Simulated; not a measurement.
Results of r²SCAN-D4 (plane waves, PAW) for spinel CdAl2O4.

Settings: plane-wave cutoff 560 eV, 8×8×8 k mesh, Fermi–Dirac smearing 0.01 eV, scalar-relativistic PAW data made under PBE.

The direct gap at Γ against volume; x = 100 ln(V/10.413 Å³). One gap is withheld.

```tsv
V (Å³/atom)	x	gap (eV)
9.996	-4.09	3.678
10.205	-2.02	3.567
10.413	0.00	3.459
10.621	1.98	3.351
10.829	3.92	?
```

### Question
Fit a straight line to the rows shown, give the volume deformation potential and predict the withheld gap.

### Answer
Means of the 4 rows: x̄ = -1.032, ȳ = 3.5137 eV. Σ(x − x̄)(y − ȳ) = -1.1016 and Σ(x − x̄)² = 20.465, so the slope is -0.0538 eV per unit of x, and dE_g/d ln V = -5.4 eV. At x = 3.92: 3.5137 + (-0.0538) × (3.92 − (-1.032)) = 3.247 eV. The run gives 3.245 eV, 0.002 eV below the line.

Spin–orbit coupling is not included.

The program is an electronic-structure code.
